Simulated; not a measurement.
```
CELL_PARAMETERS angstrom
      3.95178     0.00000     0.00000
     -1.97589     3.42234     0.00000
      0.00000     0.00000     6.45979
ATOMIC_POSITIONS crystal
  Cd 0.66667 0.33333 0.50103
  Cd 0.33333 0.66667 0.00103
  S  0.66667 0.33333 0.87597
  S  0.33333 0.66667 0.37597
```

Level of theory: PBEsol with spin-orbit coupling, rigid bands (plane waves, PAW). Condition of this run: hydrostatic pressure 10 GPa (the target of the relaxation). Cell: cell and atoms relaxed with PBEsol, then loaded as said. The wurtzite phase is kept, though CdS turns to rock salt well below this pressure.

What conductivity effective mass do dilute holes have at 300 K?

0.92 (x), 0.92 (y), 1.34 (z) mₑ.

What conductivity effective mass do dilute electrons have at 300 K?

0.155 (x), 0.155 (y), 0.141 (z) mₑ.

And the band gap?

1.33 eV at this level; semilocal functionals usually fall short of the measured gap.

Rigid bands, one relaxation time for all states, no polarons.
